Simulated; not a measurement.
Element substitutions in SrNbO3

The parent structure is SrNbO3 in the cubic perovskite structure (space group Pm-3m, No. 221; a = 4.018 Å; a cell from a computed database, its experimental status unchecked).

Each row replaces one element on all its sites; cell and atoms are relaxed.

The values are results of PBEsol (PAW; 420 eV plane waves; without spin-orbit coupling), not measurements.

Candidates:
(a) Nb → Ta
(b) Nb → Mo
(c) Nb → Cr

Base values:

```
Quantity           Result
---------------  --------
Volume per atom  12.97 Å³
```

Order them by volume per atom, lowest first.

(c) Nb → Cr (10.88 Å³), (b) Nb → Mo (12.33 Å³), (a) Nb → Ta (12.97 Å³)

Whether these cells are dynamically stable was not tested. For SrTaO3, SrMoO3 and SrCrO3 in this form, whether it has been made was not checked. No Hubbard U is applied and the magnetic state is the run's own (SrCrO3 ferromagnetic); small cells can't hold the antiferromagnetic order that many such compounds have, so gaps and moments can be off. Spin-polarised in the final run: SrCrO3; the other runs are not. An odd electron count without spin: SrTaO3 and SrNbO3. Many cubic perovskites are stable only at high temperature; tilts and polar distortions were not tested.
